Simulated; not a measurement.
Consider this model of amorphous Si39N56 on silicon (111). The frame is taken from a snapshot of dynamics held at 1300 K (mean kinetic temperature of the stretch 1297 K), run with the CHGNet potential and a short-range wall. N atoms were pushed apart under 1.9 Å during the dynamics, to hinder bonds among them. The film was packed at a set density and make-up, and crystal atoms are held in the hot stages. The stretch lasted under a few ps.

```xyz
143
Lattice="7.7358 0.0000 0.0000 0.0000 13.3987 0.0000 0.0000 0.0000 19.8214" Properties=species:S:1:pos:R:3 pbc="T T T"
Si     1.4140     1.4843     0.3144
Si     7.6441     5.0910     0.2160
Si     2.9246     8.3744    19.6620
Si     7.0092    11.0219     1.3108
Si     5.4739     1.1296     0.3810
Si     4.0837     3.7548    19.2967
Si     6.9836     7.9575    19.1692
Si     3.8327    11.2624     0.3442
Si     7.4127     0.0910     1.0938
Si     2.3324     3.7465     1.1739
Si     2.3012     6.6022     1.4774
Si     1.5555     9.7646     1.0521
Si     3.4163     0.5434     1.1537
Si     6.0991     3.4586     0.8497
Si     4.8231     6.4926     0.8504
Si     4.9557     9.1299     0.5717
Si     0.0000     0.0000     3.4581
Si     1.9339     3.3497     3.4581
Si     0.0000     6.6994     3.4581
Si     1.9339    10.0490     3.4581
Si     3.8679     0.0000     3.4581
Si     5.8018     3.3497     3.4581
Si     3.8679     6.6994     3.4581
Si     5.8018    10.0490     3.4581
Si     0.0000     2.2331     4.2476
Si     1.9339     5.5828     4.2476
Si     0.0000     8.9325     4.2476
Si     1.9339    12.2821     4.2476
Si     3.8679     2.2331     4.2476
Si     5.8018     5.5828     4.2476
Si     3.8679     8.9325     4.2476
Si     5.8018    12.2821     4.2476
Si     0.0616     1.7942     6.4449
Si     1.6259     5.9685     6.4024
Si     0.1596     8.9777     6.5032
Si     1.7501    12.2652     6.4884
Si     4.0939     1.1632     6.4135
Si     6.4035     5.8333     6.7732
Si     3.8147     8.9794     6.5716
Si     5.5183    11.8791     6.5374
Si     2.1643     1.9714     7.5368
Si     7.1820     3.7621     7.6331
Si     1.9293     8.3656     7.4575
Si     7.6744    11.0863     7.5166
Si     6.0600     0.6615     7.7532
Si     3.6385     4.0336     6.7722
Si     6.0369     7.9269     7.4485
Si     3.4225    10.9408     7.4834
Si     4.5001     1.6643    11.9501
Si     7.2350     5.8311    17.1055
Si     2.4650    13.3435     9.8106
Si     6.7501    10.1728    12.5968
Si     0.4468     4.8881     9.9348
Si     2.8789     9.0992     9.5648
Si     5.4827     1.1731    14.9350
Si     7.4283     1.0405    12.1555
Si     7.3049     7.6608    10.4272
Si     6.6099     0.0589    17.3797
Si     5.3978    10.0902    17.6507
Si     0.4769     3.6143    16.8554
Si     4.2620    13.1406    17.5200
Si     1.0885     8.4606    17.1265
Si     5.7057     3.9896    15.2341
Si     2.6074     7.1010    11.4260
Si     7.5582    11.0518     9.7495
Si     6.8302     5.6325    13.1463
Si     5.2225     6.8956    10.3290
Si     2.6490     5.9452    18.0860
Si     0.7579     4.7275    14.6272
Si     2.2872     2.1897    10.3603
Si     1.7070    11.6618    18.4587
Si     5.6486     0.7528     9.8517
Si     4.7679    11.7064    10.7305
Si     3.0940     4.4061    10.9102
Si     1.4194     1.3414    17.7242
Si     3.4891     5.2272    13.8363
Si     2.7683     2.4945    15.3929
Si     5.1358     7.1102    16.0057
Si     0.0265    11.0510    16.6448
Si     1.6512    11.1552    11.9386
Si     4.2704     9.5967    13.4005
Si     5.1667     3.9287     9.2063
Si     2.6329     0.8282    13.1941
Si     2.4383     8.1720    14.2185
Si     0.3683     0.6284    15.1924
Si     1.6951    11.4584    14.2629
Si     6.9143     8.7954    15.0872
N      3.6062     2.8198    11.1438
N      2.3724     7.6337    18.1463
N      6.2357     7.4820     9.1591
N      0.7768     8.2083    15.3086
N      5.4240     4.9795    13.7859
N      3.6981     7.7279    10.3228
N      5.3881     0.5203    18.5211
N      1.5631     5.3131     0.7967
N      0.8788     5.2627    16.2978
N      1.4851    11.7723    10.3259
N      5.2036    13.2670    16.1210
N      7.7245    11.9894    18.0114
N      4.7921     2.6466    15.8470
N      5.9715     8.9535    13.5376
N      0.5832    10.7198    13.1998
N      0.2612     5.0606     6.5431
N      1.6063     1.1255     9.1382
N      7.2902     9.4359    10.7797
N      5.0906    11.1081    12.3049
N      0.6074    12.1564    15.3675
N      6.0530     9.3770    19.1889
N      7.3771     3.4619    15.1609
N      3.9244    10.8049     9.3956
N      4.3745     5.1265    10.0426
N      3.1077     8.1976    12.6028
N      1.6214    10.2096    17.2144
N      6.4756    10.0010    16.2846
N      4.3599     0.7901    13.4509
N      2.6979     5.4536    12.3348
N      6.1162     1.7706    11.3886
N      6.8819     4.0462     9.1572
N      6.5239     6.3047    11.5243
N      2.6486     4.0073    14.3711
N      6.3702    12.5451    10.3386
N      4.1499     5.3458    18.7426
N      2.2036    12.6216    13.0080
N      2.0444    11.4164     0.3035
N      3.0803     9.8295    14.4291
N      1.9053     1.0904    14.6757
N      5.9614     9.6310     1.8151
N      2.1250     2.8142    17.0073
N      1.4502     1.2848    11.7712
N      2.2949    13.1495    17.7305
N      7.4942     7.5214    17.6760
N      1.7035     3.7372     9.9630
N      5.7169     5.5612    16.3749
N      0.1182     4.5665    18.2634
N      4.0708     0.1318    10.5933
N      7.7245     1.1844    16.7241
N      5.3609     4.3736     7.4299
N      1.0522     6.7902    10.6986
N      3.6775     6.7687    14.9072
N      4.3650    11.4367    18.2740
N      6.6652     6.5831     0.2474
N      5.0959     2.2121     8.9396
N      6.8883     0.9153    13.9568
```

The numbers are results of PBE, scalar-relativistic without spin-orbit coupling (plane waves to 420 eV, PAW), not measurements. Sampling: a 2×1×1 Γ-centred mesh; Fermi-Dirac width 0.1 eV; no spin polarisation.

**Question.** What static pressure (without the ions' kinetic part) does the frame have on this sampling and cutoff?

**Answer.** 0.39 GPa

**Question.** List the forces that the calculation returns.

**Answer.** 
```tsv
atom	Fx	Fy	Fz
Si1	-0.08	1.26	-0.10
Si2	-0.48	-0.69	-1.14
Si3	-0.57	-1.27	-0.02
Si4	1.14	-1.35	-0.09
Si5	0.44	0.38	-0.60
Si6	0.55	-1.32	1.33
Si7	0.92	0.53	1.94
Si8	0.55	2.14	-1.00
Si9	-0.19	-0.54	0.90
Si10	0.25	-1.50	-0.41
Si11	1.13	3.50	1.89
Si12	-1.82	1.49	0.30
Si13	0.52	-1.39	0.42
Si14	-1.05	-0.45	1.45
Si15	0.36	-0.01	-1.13
Si16	-3.06	-0.22	2.23
Si17	-0.21	0.16	-0.13
Si18	0.17	0.11	0.49
Si19	0.66	0.31	-0.36
Si20	-0.12	-0.35	-0.49
Si21	-0.58	0.36	-0.34
Si22	0.21	0.13	-0.91
Si23	-0.34	0.00	-0.25
Si24	-0.07	-0.51	1.63
Si25	-0.21	0.18	-1.26
Si26	0.33	0.16	-1.05
Si27	0.12	-0.10	-0.58
Si28	0.09	-0.14	-1.20
Si29	0.15	0.12	0.48
Si30	0.13	0.15	0.42
Si31	-0.08	0.09	-0.30
Si32	0.03	-0.05	-0.47
Si33	-0.17	-0.04	2.13
Si34	3.36	1.38	1.62
Si35	-2.62	1.34	0.02
Si36	0.21	0.30	2.25
Si37	-0.19	0.19	0.02
Si38	-1.93	-0.33	-3.35
Si39	2.42	-1.57	-0.57
Si40	0.43	0.39	1.18
Si41	0.39	-0.31	-0.72
Si42	1.21	-2.51	-6.51
Si43	1.56	-2.94	1.53
Si44	-0.99	0.07	-2.26
Si45	-0.18	0.37	-3.94
Si46	-0.38	-0.15	-0.56
Si47	-1.03	0.77	-0.37
Si48	1.84	2.48	1.63
Si49	2.42	-1.75	0.11
Si50	0.54	0.69	1.61
Si51	0.08	-7.56	0.85
Si52	-0.32	0.25	-3.01
Si53	-0.44	0.50	1.62
Si54	0.58	1.95	1.02
Si55	-2.99	-0.65	-1.17
Si56	0.29	-0.85	1.39
Si57	4.46	1.52	3.12
Si58	-0.15	-1.32	2.28
Si59	-2.55	-1.16	1.41
Si60	1.43	0.63	0.29
Si61	-4.37	-2.87	2.59
Si62	3.27	1.02	-0.40
Si63	0.69	2.32	0.90
Si64	-1.73	-0.94	1.51
Si65	0.46	1.45	2.26
Si66	0.33	1.42	-1.65
Si67	-4.65	-4.23	1.30
Si68	1.18	-1.21	-0.15
Si69	0.96	0.16	-1.07
Si70	-5.15	-0.05	0.77
Si71	-0.71	-0.46	-1.66
Si72	0.30	0.83	0.80
Si73	0.85	0.70	-1.41
Si74	-0.18	2.32	1.21
Si75	2.37	-1.40	2.58
Si76	4.83	5.49	-0.65
Si77	1.50	2.73	0.45
Si78	-1.85	1.78	-1.74
Si79	3.74	0.12	-1.38
Si80	2.73	1.16	-2.70
Si81	2.91	0.38	-5.65
Si82	0.72	-1.68	-2.27
Si83	-1.69	-2.27	-1.33
Si84	0.63	-0.55	2.55
Si85	0.66	-3.37	-2.81
Si86	1.14	0.36	0.65
Si87	-3.50	-3.00	-0.17
N88	1.29	-0.37	1.67
N89	-0.26	0.61	-0.84
N90	0.36	-0.18	-0.96
N91	2.71	0.50	-0.54
N92	-3.15	-2.62	0.53
N93	2.45	0.00	-2.06
N94	1.41	1.44	0.38
N95	-2.30	-2.76	-1.66
N96	1.72	1.11	-3.47
N97	-1.23	1.60	-0.40
N98	2.30	0.23	-1.14
N99	-3.31	2.48	0.54
N100	-1.05	-1.58	-2.66
N101	0.65	1.21	1.24
N102	-2.98	-2.23	-1.39
N103	-4.37	-2.04	2.79
N104	0.51	3.40	-1.44
N105	-0.36	2.45	1.40
N106	0.48	-3.33	1.67
N107	-0.26	1.00	0.68
N108	1.68	0.79	-3.85
N109	0.26	-0.35	1.31
N110	-0.14	-1.35	-0.52
N111	0.26	1.66	0.57
N112	-0.88	0.71	2.39
N113	-2.81	-0.51	0.44
N114	0.53	1.23	-0.02
N115	-0.11	2.66	0.30
N116	0.97	0.99	-3.33
N117	0.28	-0.49	-0.51
N118	2.42	1.93	6.27
N119	-2.08	2.48	-1.69
N120	-4.16	-5.30	3.43
N121	0.09	-3.33	0.39
N122	-1.46	2.48	-0.16
N123	-0.80	-4.97	0.56
N124	0.45	-1.03	-0.95
N125	-3.51	2.54	3.43
N126	1.75	3.58	2.28
N127	1.00	0.94	0.98
N128	-1.58	-1.14	-1.04
N129	0.23	1.14	0.55
N130	3.61	1.64	-1.02
N131	-0.35	-1.34	-1.82
N132	0.69	2.65	0.94
N133	1.01	-2.03	-0.06
N134	-2.16	0.36	2.32
N135	-1.38	-0.36	0.52
N136	-0.84	0.48	1.23
N137	-0.03	1.02	-1.14
N138	0.91	0.13	-1.39
N139	-1.71	0.61	-0.78
N140	0.60	-0.27	-1.09
N141	-0.45	-1.10	0.47
N142	-0.52	-0.35	0.45
N143	2.01	-0.01	0.35
```
(forces in eV/Å)
